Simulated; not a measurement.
Input:

```
CELL_PARAMETERS angstrom
      3.88236     0.00000     0.00000
      0.00000     3.88236     0.00000
      0.00000     0.00000     3.88236
ATOMIC_POSITIONS crystal
  Ta 0.00000 0.00000 0.00000
  Rh 0.00000 0.50000 0.50000
  Rh 0.50000 0.00000 0.50000
  Rh 0.50000 0.50000 0.00000
```

No spin polarisation.

Computed with PBEsol (plane waves to 420 eV, PAW, scalar-relativistic without spin-orbit coupling). Settings: 15×15×15 k-points, 0.1 eV Fermi–Dirac smearing.

Estimate the pressure.

-7.6 GPa.

What band gap does the calculation give?

Zero.

The cells carry an imposed strain or load. Stability against distortions was not tested. The final runs are not spin-polarised. The cell was made from TaRh$_{3}$ in the Cu3Au type structure (space group Pm-3m, No. 221) by this change: isotropic strain +0.93 %.

The program is a quantum-chemistry and plane-wave code.
